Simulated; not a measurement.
Cl on the 1x1 (001) surface of tetragonal WSi2 (cut with top plane Si), one in a 1x1 cell, energies for each (10.4 Å²). Energies are against ½ Cl2(g), without zero-point or thermal terms; each row is named by its start.

Level of theory: PBE (plane waves to 420 eV, PAW).

Slab: 7 atoms with the Cl, 6.4 Å thick at the start under the adsorbate (thin: gaps and levels are the slab's own); k 10x10x1, smearing 0.1 eV, dipole-corrected; 3 atoms held, the rest relaxed; each run with such symmetry as its start has; no spin, no spin-orbit, no U, no dispersion correction.

A negative adsorption energy means that the adsorbate is more stable on the surface than in its reference. Heights count from the host atoms within 0.3 Å of the top one.

```
starting site              E_ads (eV)  height (Å)  nearest host atom (Å)  bonded to  Δ work function (eV)  lateral drift (Å)
-------------------------  ----------  ----------  ---------------------  ---------  --------------------  -----------------
top Si                     (withheld)        2.06                Si 2.06         Si                  0.87                0.0
over W at depth 1.3 Å           -1.08        1.59                Si 2.78          W            (withheld)                0.0
bridge Si-Si (span 3.2 Å)       -1.31        1.84                Si 2.45         Si                  0.87                0.0
```

Question: Fill in the missing entries.

Answer: 
- top Si, E_ads (eV): -2.01
- over W at depth 1.3 Å, Δ work function (eV): 0.68
